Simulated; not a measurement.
Consider GaN in the zinc blende structure (space group F-43m, No. 216; a = 4.549 Å). Axes: x, y, z lie along the cube axes.

Now apply this change: uniaxial strain ε_xx = +0.53 %, all other strain components held at zero, atoms relaxed at fixed cell.

Levels (PAW, earlier PAW set): PBE (420 eV, scalar-relativistic without spin-orbit coupling); HSE06+SOC (420 eV, with spin-orbit coupling).

The geometry is relaxed with PBE.

PBE lowest conduction level above the VBM at special points: Γ 1.50 eV; X 3.33 eV; M 3.36 eV
PBE valence-band top at Γ: 0.00, 0.00, -0.02 eV

Question: Predict the lowest conduction level above the VBM at special points and valence-band top at Γ from HSE06+SOC.

Answer: The lowest conduction level above the VBM at special points goes from Γ 1.50 eV; X 3.33 eV; M 3.36 eV to Γ 2.70 eV; X 4.40 eV; M 4.43 eV; the valence-band top at Γ (three highest Kramers pairs, from the VBM) goes from 0.00, 0.00, -0.02 eV to 0.00, -0.01, -0.04 eV.

Single points use the geometry relaxed with PBE. The spin-orbit shifts are approximate. The levels and masses belong to the bands next to the band gap. Whether these cells are dynamically stable was not tested. This is not the structure that GaN has at room temperature and ambient pressure. Labels are those of the standard path for the cell's own space group.
